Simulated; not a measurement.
AlB2-type AlB₂, treated with PBEsol (PAW).

Run with plane-wave cutoff 520 eV, 24×24×18 k mesh (along the axes of the cell as run), Fermi–Dirac smearing 0.05 eV, scalar-relativistic PAW data made under PBE.

Shape and atoms are relaxed at each volume.

Pressure at four volumes; x = ln(V/8.469 Å³). One pressure is withheld.

| V (Å³/atom) | x | P (GPa) |
|---|---|---|
| 8.131 | -0.0407 | 8.14 |
| 8.469 | 0.0000 | 0.00 |
| 8.639 | 0.0199 | -3.52 |
| 8.808 | 0.0392 | ? |

Question: Pass a parabola P(x) through the three rows shown, estimate the bulk modulus and its pressure derivative near zero pressure, and predict the withheld pressure.

Answer: Slopes between the rows: (0.00 − (8.14))/(0.0000 − (-0.0407)) = -200.00 and (-3.52 − (0.00))/(0.0199 − (0.0000)) = -176.88 GPa. Their difference over the span 0.0606 is c = 23.12/0.0606 = 381.5 GPa, so P(x) = 8.14 + (-200.00)(x − (-0.0407)) + 381.5 (x − (-0.0407))(x − (0.0000)). At the middle row B = −dP/dx = −[-200.00 + 381.5 × 0.0407] = 184.5 GPa, and B′ = dB/dP = 2c/B = 4.1. At x = 0.0392 the parabola gives -6.65 GPa; the run gives -6.70 GPa. The Birch–Murnaghan fit to the energies at all volumes has B0 = 184 GPa and B′ = 3.9.

Measured, for comparison: bulk modulus 170 ± 1 GPa (300 K, no zero-point or thermal correction, Al-deficient sample, Al0.89B2; as tabulated in Loa et al. (2002), arXiv:cond-mat/0206051). Computed less measured: bulk modulus +8 %.
